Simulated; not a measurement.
The parent structure is AlN in the rock salt structure (space group Fm-3m, No. 225; a = 4.0452 Å; a model cell, its experimental status unchecked). Axes: x, y, z lie along the cube axes.

It is then changed as follows: strain tensor (xx, yy, zz, yz, xz, xy) = (−0.63, +0.99, −0.01, +1.27, +0.79, +0.16) %; the atoms relax in the strained cell.

Levels (PAW): PBEsol (420 eV, no spin-orbit coupling); r2SCAN (500 eV, no SOC); HSE06 (420 eV, spin-orbit coupling left out).

One geometry, relaxed with PBEsol, under each level:

```json
[
 {"level": "PBEsol", "band gap": "4.03 eV", "lowest conduction level above the VBM at special points": "V 4.03 eV; T 4.29 eV; U 4.29 eV; Γ 5.33 eV", "pressure": "-0.69 GPa"},
 {"level": "r2SCAN", "band gap": "4.92 eV", "lowest conduction level above the VBM at special points": "V 4.92 eV; T 5.20 eV; U 5.19 eV; Γ 6.14 eV", "pressure": "-2.23 GPa"},
 {"level": "HSE06", "band gap": "5.47 eV", "lowest conduction level above the VBM at special points": "V 5.47 eV; T 5.75 eV; U 5.75 eV; Γ 6.87 eV", "pressure": "–"}
]
```

Single points use the geometry relaxed with PBEsol. Their cutoffs differ, which shifts pressures a little. HSE06 gaps are upper bounds (no full band path). No phonon test of stability was made. The base started in Pnma and relaxed to Fm-3m at this level. This is not the structure that AlN has at room temperature and ambient pressure. k-point labels follow each cell's own Brillouin zone.
